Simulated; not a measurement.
The complex Ru vacancy + Sn on the Ru site in hcp Ru (on neighbouring Ru sites, 2.66 Å apart before relaxation) and its isolated parts, neutral cells.

Calculation: PBE, PAW (plane waves to 420 eV). Cell and caveats: 48-site cell; 4×4×4 shifted k-points; no spin–orbit coupling; finite-size errors of tenths of an eV; the relaxation kept the symmetry of the starting site; flagged in the runs: for some of the defects a host that isn't quite at rest in this cell.

```csv
defect,charge,"E_f, elements as references (eV)"
Ru vacancy,0,2.78
Sn on the Ru site,0,0.81
```

Q: Is the complex bound, and by how much?

A: The complex has E_f = 2.89 eV: 2.78 + 0.81 − (2.89) = 0.70 eV, bound.
